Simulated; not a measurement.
Step 2 of the relaxation of B interstitial started as a split pair with C in diamond, charge +1: positions (Å) and forces (eV/Å). The numbers are results of PBE, PAW (plane waves to 420 eV), not measurements. Γ-point k-points, no spin polarisation. The relaxation began from the geometry relaxed at the charge before, with small random moves. Other starts of this defect can end lower.

```
217
Lattice="10.7146 0.0000 0.0000 0.0000 10.7146 0.0000 0.0000 0.0000 10.7146" Properties=species:S:1:pos:R:3:forces:R:3 pbc="T T T"
C      0.0171     1.7923     1.7846   -0.2035   -0.4073    0.0398
C      1.1005     0.9903     0.9778   -0.9982   -0.1415    0.3597
C      0.8833     2.6841     2.6848    0.6572    0.0396   -0.1552
C      1.8796     0.0053     1.8200   -0.6238   -0.0069    0.7195
C      1.8660     1.8406     0.0199    0.1849    0.0906   -0.9116
C      2.7124     0.8974     2.7154    0.5812   -0.0388   -0.2244
C      2.7157     2.7284     0.8863    0.3993   -0.4210    0.5731
C     -0.0030    -0.0027     3.5823   -0.0504    0.0389   -0.6468
C      0.0015     1.7859     5.3555   -0.0394   -0.0070    0.0124
C      0.8907     0.8886     4.4641    0.1082    0.1546    0.0155
C      0.8957     2.6759     6.2494   -0.1400   -0.0441    0.0659
C      1.7836    -0.0018     5.3555    0.0238   -0.0340    0.0561
C      1.7932     1.7801     3.5716   -0.3014    0.2083    0.1918
C      2.6797     0.8898     6.2482    0.0036   -0.0371   -0.0044
C      2.6777     2.6786     4.4629    0.0429   -0.0183    0.1043
C      0.0020    -0.0117     7.1490    0.0619    0.5712   -0.3500
C     -0.0004     1.7594     8.9592   -0.2296    0.3297   -0.6766
C      0.9019     0.8764     8.0432    0.0065   -0.1522    0.0354
C      0.8869     2.6712     9.8328    0.7022    0.0730    0.0674
C      1.8760    -0.0113     8.8768    0.0062    0.0419    0.0005
C      1.7840     1.7808     7.1457    0.1486    0.0655    0.0151
C      2.7385     0.9002     9.8112   -0.3016    0.2862   -0.0353
C      2.6855     2.6770     8.0329   -0.1376   -0.0280    0.0634
C      0.0131     3.5761    -0.0116   -0.7091   -0.1095    0.4065
C      0.0003     5.3517     1.7841    0.0000    0.0567    0.0173
C      0.8971     4.4675     0.8926    0.0542    0.0377   -0.1463
C      0.8922     6.2493     2.6765    0.0060    0.1158   -0.0913
C      1.7984     3.5875     1.7806   -0.2950   -0.1806    0.2493
C      1.7896     5.3609    -0.0015   -0.0809   -0.1299   -0.0256
C      2.6826     4.4722     2.6797   -0.0729   -0.0398    0.0314
C      2.6833     6.2488     0.8907    0.0460    0.0131    0.0508
C      0.0078     3.5679     3.5679   -0.3435    0.2333    0.2436
C     -0.0002     5.3565     5.3506    0.0339   -0.0558    0.0601
C      0.8920     4.4632     4.4609    0.0829    0.0163    0.0195
C      0.8944     6.2467     6.2408   -0.0641   -0.1091    0.0734
C      1.7859     3.5670     5.3545    0.0201    0.1631    0.0613
C      1.7844     5.3618     3.5693    0.0868   -0.0882    0.0748
C      2.6814     4.4627     6.2462   -0.1177   -0.0635    0.0826
C      2.6786     6.2513     4.4630   -0.0172   -0.0599    0.0249
C     -0.0023     3.5660     7.1463    0.1399    0.0992   -0.1451
C     -0.0013     5.3564     8.9216    0.0183    0.0566    0.0286
C      0.8925     4.4598     8.0335    0.0118    0.0332   -0.0063
C      0.8923     6.2488     9.8194    0.2775   -0.2084   -0.2647
C      1.7866     3.5665     8.9223   -0.0442   -0.0685    0.1851
C      1.7885     5.3523     7.1402   -0.1076    0.0110   -0.1234
C      2.6821     4.4644     9.8196   -0.0602    0.1275   -0.0441
C      2.6805     6.2431     8.0298    0.1405    0.0055    0.0361
C      0.0095     7.1284    -0.0117   -0.4520    0.5560    0.3463
C     -0.0129     8.9507     1.7649    0.3687   -0.6409   -0.1382
C      0.9070     8.0266     0.8742   -0.2159    0.3549    0.0219
C      0.8923     9.8253     2.6663    0.2446    0.4617    0.1094
C      1.7904     7.1456     1.7850    0.0017   -0.1262   -0.0280
C      1.8678     8.8744    -0.0153    0.5385   -0.4595    0.5539
C      2.6891     8.0327     2.6803   -0.2235    0.1050   -0.0841
C      2.7292     9.8211     0.9122    0.1637   -0.5943   -0.5395
C     -0.0030     7.1498     3.5607    0.2112   -0.2233    0.2924
C      0.0001     8.9284     5.3569    0.0107   -0.0506   -0.0270
C      0.8943     8.0360     4.4608   -0.0901    0.0052   -0.0577
C      0.8938     9.8174     6.2479    0.0537   -0.0013    0.0051
C      1.7856     7.1410     5.3522    0.0776   -0.0008    0.0006
C      1.7854     8.9239     3.5633    0.0221    0.1006    0.0580
C      2.6844     8.0285     6.2443   -0.1150    0.0940   -0.0507
C      2.6770     9.8215     4.4645    0.0912   -0.0623    0.0010
C     -0.0018     7.1317     7.1305    0.2571    0.1705    0.1870
C      0.0151     8.9098     8.9230    0.4186    0.5221   -0.0234
C      0.9031     8.0171     8.0264   -0.2111    0.1220   -0.1687
C      1.1028     9.7090     9.7361   -0.7724   -0.2916   -1.3675
C      1.8036     7.1330     8.9267   -0.2964   -0.1867   -0.1422
C      1.7947     8.9252     7.1292    0.1114   -0.0692    0.1831
C      2.7312     7.9866     9.8136   -0.0262    0.5248    0.0806
C      2.7313     9.8214     7.9953   -0.1520   -0.4153    0.1957
C      3.6030    -0.0033    -0.0070    0.0064    0.3100    0.5036
C      3.5993     1.7969     1.7949   -0.3276    0.2003    0.0411
C      4.4831     0.9052     0.9018   -0.1876   -0.2407   -0.2023
C      4.4725     2.6885     2.6895   -0.0396   -0.0173   -0.0875
C      5.3594     0.0033     1.7964    0.0059    0.0556   -0.0100
C      5.3588     1.7991     0.0035    0.0806   -0.0784    0.0381
C      6.2387     0.9015     2.6952    0.0067   -0.1295   -0.0412
C      6.2355     2.6969     0.9010    0.1621   -0.0215   -0.0929
C      3.5907     0.0009     3.5948   -0.0634    0.0373   -0.1167
C      3.5684     1.7860     5.3617    0.1225    0.0214   -0.0720
C      4.4713     0.8911     4.4786   -0.0517    0.1766   -0.0384
C      4.4668     2.6787     6.2498   -0.1977    0.0753   -0.0168
C      5.3602     0.0034     5.3590   -0.0065   -0.1370    0.0711
C      5.3569     1.7915     3.5822   -0.0747    0.0017    0.0855
C      6.2473     0.8944     6.2455    0.0365    0.1605   -0.0441
C      6.2522     2.6830     4.4667   -0.0704   -0.0192    0.1140
C      3.5949    -0.0068     7.1226    0.0640    0.2904   -0.0392
C      3.5982     1.7938     8.9198   -0.0323    0.0026    0.0250
C      4.4792     0.8954     8.0267   -0.0460    0.0299   -0.0729
C      4.4777     2.6904     9.8207   -0.1049    0.0106   -0.0534
C      5.3590     0.0019     8.9251    0.0957    0.0492    0.0261
C      5.3609     1.7930     7.1354    0.0123   -0.1243    0.1221
C      6.2455     0.8998     9.8243   -0.1834    0.0997   -0.1541
C      6.2441     2.6921     8.0313   -0.0162   -0.0906    0.0224
C      3.5879     3.5924     0.0001    0.2222    0.1433   -0.1594
C      3.5736     5.3623     1.7883    0.0136    0.0329   -0.0300
C      4.4709     4.4790     0.8917   -0.0185   -0.0671    0.1065
C      4.4637     6.2520     2.6835    0.0654   -0.0188   -0.0838
C      5.3554     3.5846     1.7933   -0.0685    0.0311   -0.0667
C      5.3608     5.3588    -0.0011   -0.0038    0.0442    0.0558
C      6.2477     4.4716     2.6813    0.1202   -0.0816    0.0674
C      6.2466     6.2441     0.8948   -0.0234    0.0500   -0.0412
C      3.5706     3.5749     3.5747    0.0237    0.0066   -0.0361
C      3.5697     5.3560     5.3585    0.1023    0.0410   -0.1142
C      4.4639     4.4645     4.4657   -0.0384    0.0496    0.0503
C      4.4662     6.2473     6.2486    0.0132    0.0648   -0.0101
C      5.3540     3.5725     5.3588    0.1279    0.0522   -0.0402
C      5.3571     5.3594     3.5755   -0.0376    0.0301   -0.0581
C      6.2488     4.4685     6.2488   -0.0109   -0.0624   -0.0171
C      6.2504     6.2512     4.4655   -0.0222    0.0270   -0.0256
C      3.5716     3.5723     7.1424    0.1068   -0.0327   -0.1109
C      3.5736     5.3568     8.9257    0.0131   -0.1504   -0.0727
C      4.4649     4.4649     8.0329   -0.0268    0.0745    0.0729
C      4.4760     6.2378     9.8181   -0.0667    0.1191    0.0782
C      5.3590     3.5808     8.9265    0.0253    0.0912    0.0286
C      5.3590     5.3581     7.1423   -0.0198    0.0076   -0.0656
C      6.2481     4.4789     9.8248   -0.0418   -0.0983   -0.1747
C      6.2542     6.2524     8.0306   -0.0681    0.0066    0.1122
C      3.5945     7.1236    -0.0013    0.1118   -0.1926   -0.0176
C      3.5921     8.9234     1.7946    0.1620   -0.0182    0.0374
C      4.4745     8.0264     0.8927   -0.0414    0.0828    0.0939
C      4.4759     9.8250     2.6889   -0.0646   -0.1419    0.1012
C      5.3583     7.1409     1.7884    0.0118   -0.0884    0.0968
C      5.3568     8.9233     0.0017    0.0494    0.0384    0.0092
C      6.2457     8.0337     2.6858   -0.0360   -0.0694   -0.0129
C      6.2376     9.8179     0.9022    0.0900    0.0277   -0.1677
C      3.5749     7.1422     3.5747   -0.0249    0.0136   -0.0147
C      3.5725     8.9247     5.3535   -0.0317    0.0471    0.0311
C      4.4643     8.0368     4.4670    0.0714   -0.0445   -0.0617
C      4.4717     9.8200     6.2406    0.1266    0.0095   -0.1001
C      5.3590     7.1442     5.3568   -0.0128   -0.0400    0.0176
C      5.3613     8.9308     3.5815   -0.0700   -0.0815   -0.1013
C      6.2549     8.0364     6.2477   -0.0195    0.0000   -0.0506
C      6.2455     9.8242     4.4739    0.0892   -0.0413    0.1105
C      3.5758     7.1386     7.1381   -0.0527   -0.0086    0.0190
C      3.6062     8.9136     8.9201   -0.3268    0.1696   -0.1233
C      4.4767     8.0289     8.0261    0.0877    0.0040    0.0348
C      4.4750     9.8218     9.8241    0.2526   -0.2900   -0.2863
C      5.3588     7.1388     8.9242    0.0872   -0.1083   -0.0823
C      5.3633     8.9268     7.1332   -0.0531    0.0061    0.0858
C      6.2417     8.0284     9.8174    0.0276    0.0104    0.0839
C      6.2453     9.8225     8.0302   -0.0072    0.0376   -0.0410
C      7.1219    -0.0006    -0.0025   -0.2789    0.0447    0.3928
C      7.1093     1.8031     1.8020    0.2753   -0.1542   -0.1556
C      7.9780     0.9030     0.9124    0.2565    0.4172   -0.0117
C      8.0286     2.6845     2.6838   -0.0291   -0.0113   -0.0278
C      8.8437     0.0121     1.8551   -0.0283   -0.3136   -0.8874
C      8.8554     1.8445     0.0024   -0.4567   -0.2408    0.2467
C      9.7977     0.8780     2.6758    0.8826    0.4411    0.3529
C      9.8167     2.6728     0.8848    0.2855    0.4138   -0.1387
C      7.1229     0.0026     3.5951    0.1421    0.0455   -0.1523
C      7.1451     1.7918     5.3587   -0.1108   -0.0018    0.0773
C      8.0292     0.8969     4.4747    0.1041   -0.0276   -0.1718
C      8.0365     2.6900     6.2474   -0.0695   -0.1160    0.0204
C      8.9280     0.0024     5.3591    0.0086    0.0824   -0.0055
C      8.9192     1.7939     3.5749    0.1318   -0.2288   -0.0513
C      9.8166     0.9016     6.2451    0.2901   -0.3086    0.2414
C      9.8250     2.6802     4.4639   -0.1021   -0.0082   -0.0187
C      7.1336     0.0102     7.1337   -0.3451   -0.3534   -0.3026
C      7.1226     1.8052     8.9284    0.0633   -0.3185   -0.3568
C      7.9940     0.9020     7.9986    0.3796    0.3100    0.4053
C      8.0013     2.7105     9.8119   -0.1445    0.2643    0.3215
C      8.8565     0.0122     8.8758   -0.5021   -0.7476   -0.1260
C      8.9260     1.7965     7.1341   -0.1808   -0.2234    0.0279
C      9.6424     0.9418     9.7617   -0.1200    0.2688    0.4217
C      9.8158     2.6785     8.0322    0.0783   -0.0838    0.4234
C      7.1265     3.5953     0.0029    0.0046   -0.1977   -0.0426
C      7.1419     5.3590     1.7877    0.0310   -0.0823   -0.0042
C      8.0344     4.4676     0.8902    0.0162    0.0144    0.1168
C      8.0351     6.2424     2.6818    0.0393    0.1431   -0.0284
C      8.9267     3.5704     1.7901   -0.0019   -0.0293   -0.1927
C      8.9298     5.3553    -0.0054   -0.0299    0.0786    0.1423
C      9.8233     4.4581     2.6770   -0.0032    0.1233    0.0676
C      9.8212     6.2408     0.8942    0.1397    0.1052   -0.2513
C      7.1406     3.5760     3.5779   -0.0261    0.0826   -0.1543
C      7.1413     5.3591     5.3544    0.0452    0.0383    0.0912
C      8.0332     4.4661     4.4641    0.1133    0.0119    0.0761
C      8.0371     6.2538     6.2456   -0.0578   -0.0534    0.0031
C      8.9276     3.5742     5.3587    0.0907    0.0902   -0.1459
C      8.9265     5.3549     3.5706    0.0769   -0.0632    0.0415
C      9.8221     4.4636     6.2512   -0.0662    0.0629   -0.0937
C      9.8196     6.2525     4.4596    0.0162   -0.0263   -0.0308
C      7.1407     3.5777     7.1413    0.0528    0.1097   -0.0439
C      7.1426     5.3659     8.9274    0.0186   -0.0804   -0.0682
C      8.0321     4.4754     8.0298   -0.0520   -0.1027    0.0715
C      8.0363     6.2505     9.8190   -0.0239    0.0443    0.0394
C      8.9143     3.5857     8.9285    0.3418   -0.2040   -0.2176
C      8.9256     5.3612     7.1388    0.0733   -0.0524   -0.0182
C      9.8174     4.4708     9.8136    0.2152   -0.1862    0.1026
C      9.8190     6.2497     8.0289    0.1113   -0.0149   -0.0019
C      7.1297     7.1303     0.0021   -0.2376   -0.1784   -0.2441
C      7.1239     8.9169     1.7891    0.0945    0.2573    0.2648
C      7.9886     8.0035     0.8927    0.6369   -0.0435    0.1886
C      8.0092     9.8227     2.7091   -0.6061   -0.2578    0.2492
C      8.9283     7.1244     1.7849   -0.2136    0.4754   -0.0268
C      8.8545     8.8822    -0.0030   -0.5888   -0.4522   -0.3525
C      9.8258     8.0367     2.6762   -0.4074    0.1038   -0.1841
C      9.6394     9.7453     0.9349   -0.0118    1.4916    0.4097
C      7.1435     7.1427     3.5727    0.0136   -0.0145    0.0133
C      7.1494     8.9299     5.3613   -0.1678    0.0166   -0.0693
C      8.0363     8.0365     4.4653    0.0209   -0.0135    0.0304
C      8.0373     9.8258     6.2511    0.0373    0.0287    0.0231
C      8.9287     7.1447     5.3541    0.0003    0.0048    0.0405
C      8.9247     8.9329     3.5793    0.0993   -0.1384   -0.1324
C      9.8224     8.0358     6.2490    0.0213    0.0212   -0.0243
C      9.8227     9.8231     4.4665   -0.0712   -0.1038    0.1348
C      7.1429     7.1455     7.1376    0.0894    0.0379    0.0377
C      7.1272     8.9273     8.9260   -0.3055   -0.2616   -0.2338
C      8.0336     8.0431     8.0317    0.0569   -0.1530    0.1211
C      7.9775     9.8075     9.8173    0.7191    0.2587   -0.4137
C      8.9265     7.1418     8.9196    0.0295    0.2586    0.1447
C      8.9329     8.9356     7.1483   -0.0843   -0.1853   -0.2523
C      9.8178     8.0460     9.8189    0.1264   -0.6795    0.2373
C      9.8291     9.8319     8.0288   -0.2377   -0.1522    0.4953
C     -0.6520     0.0181     0.0120    0.2517   -0.7278    0.0838
B      0.6807    -0.0156    -0.0240    0.1552    0.7881    0.8202
```

The cell's energy here lies 0.34 eV above the relaxed end, reached after 7 steps.
